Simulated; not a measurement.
Band offsets of AlAs less Ge at a (110) junction, both in the zinc blende type on the lattice of Ge, plain interfaces, from a 7/7 superlattice relaxed at PBE. Every level ran on that geometry; hybrids on coarser meshes.

Methods: PBE (plane waves to 420 eV, PAW); HSE06 (plane waves to 420 eV, PAW); HSE06 with spin-orbit coupling (plane waves to 420 eV, PAW). Geometries and values that name no level are of the first. Values not marked SOC have no spin–orbit coupling; PBE gaps are too small against experiment. Its k-point mesh 8×6×1, Fermi–Dirac width 0.01 eV. HSE06 ran on meshes of its own (5×4×5, 4×3×1, 4×3×4); its edges and gaps are taken over the mesh and over extra points off it, mostly where PBE has its edges.

| level | valence offset (eV) | conduction offset (eV) | alignment |
|---|---|---|---|
| HSE06 | -1.16 | +0.68 | – |
| HSE06+SOC | -1.16 | +0.66 | type I |

Problem. Why is there no PBE row?

Solution. PBE closes the gap, or all but closes it, in a layer or in the superlattice, so band counts don't tell its edges and its line-up can't be trusted.
